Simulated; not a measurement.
## How far PBE and r2SCAN part for LaB6, B on a La site (antisite)

Take a 14-atom supercell of LaB6 (space group Pm-3m, No. 221; a = 4.155 Å) at its relaxed geometry as the base.

(Cell as relaxed with PBE.)

Levels (PAW): PBE (420 eV, no SOC); r2SCAN (500 eV, spin-orbit coupling left out).

Each level relaxes its own structure.

The change: one La atom is replaced by B, atoms relaxed at fixed cell, starting from a slightly rattled geometry.

```tsv
quantity	PBE	r2SCAN
pressure	3.1 GPa	2.9 GPa
largest displacement of a host atom from its site in the perfect cell	0.40 Å	0.40 Å
shift of the substituted atom off its lattice site	2.19 Å	2.18 Å
```

PBE's pressure lies 0.27 GPa above r2SCAN's; the two agree on the largest displacement of a host atom from its site in the perfect cell. Neither level is exact; r2SCAN is the comparison here, not a measurement.

The cell is small, so the values are those of an ordered compound at a high defect concentration; dilute-limit values will differ. The final runs are not spin-polarised.
